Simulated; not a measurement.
The parent structure is ZnS in the wurtzite structure (space group P6_3mc, No. 186; a = 3.8061 Å, c = 6.2447 Å). Axes: x lies along a and z along c of the hexagonal cell.

Calculations: r2SCAN (PAW; 500 eV plane waves; no spin-orbit coupling).

One change was made to it. Results:

The valence-band top at Γ (three highest levels, from the VBM) becomes 0.00, -0.02, -0.12 eV (base: 0.00, 0.00, -0.08 eV); the band gap drops by 0.02 eV (2.78 eV → 2.76 eV); the energy rises by 0.7 meV/atom; the largest internal atomic displacement is 0.006 Å.

Task: Which of these changes matches the shifts?
A) tensor shear ε_yz = −0.98 %
B) isotropic strain −1.24 %
C) isotropic strain −2.71 %
D) biaxial strain +2.28 %, plane normal [001]

Result: A, tensor shear ε_yz = −0.98 %. For comparison, the band gap in the other runs: isotropic strain −2.71 % gives 3.18 eV; biaxial strain +2.28 %, plane normal [001] gives 2.63 eV; isotropic strain −1.24 % gives 2.96 eV.

Relaxations can't break the symmetry they start with, and stability was not tested.
